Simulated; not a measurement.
wurtzite CdSe, (0001) cell, on its own PBE lattice.

```
CELL_PARAMETERS angstrom
      4.38280     0.00000     0.00000
     -2.19140     3.79562     0.00000
      0.00000     0.00000     7.15487
ATOMIC_POSITIONS crystal
  Cd 0.33333 0.66667 0.00012
  Se 0.33333 0.66667 0.37588
  Cd 0.66667 0.33333 0.50012
  Se 0.66667 0.33333 0.87588
```

Levels used, each named beside its values: PBE (plane waves to 420 eV, PAW); r2SCAN (plane waves to 500 eV, PAW); PBE with spin-orbit coupling (plane waves to 420 eV, PAW); HSE06 (plane waves to 420 eV, PAW); HSE06 with spin-orbit coupling (plane waves to 420 eV, PAW). Geometries and values that name no level are of the first. Values not marked SOC have no spin–orbit coupling; PBE gaps are too small against experiment. Its k-point mesh 9×9×5, Fermi–Dirac width 0.01 eV. HSE06 ran on meshes of its own (6×6×3); its edges and gaps are taken over the mesh and over extra points off it, mostly where PBE has its edges.

All levels ran on one geometry.

```
level       mesh  gap (eV)  valence edge over the mean potential (eV)  conduction edge (eV)
---------  -----  --------  -----------------------------------------  --------------------
PBE        9×9×5      0.54                                       0.34                  0.89
r2SCAN     9×9×5      1.03                                       0.04                  1.08
HSE06      6×6×3      1.46                                      -0.23                  1.24
PBE+SOC    9×9×5      0.43                                       0.46                  0.89
HSE06+SOC  6×6×3      1.33                                      -0.09                  1.23
```
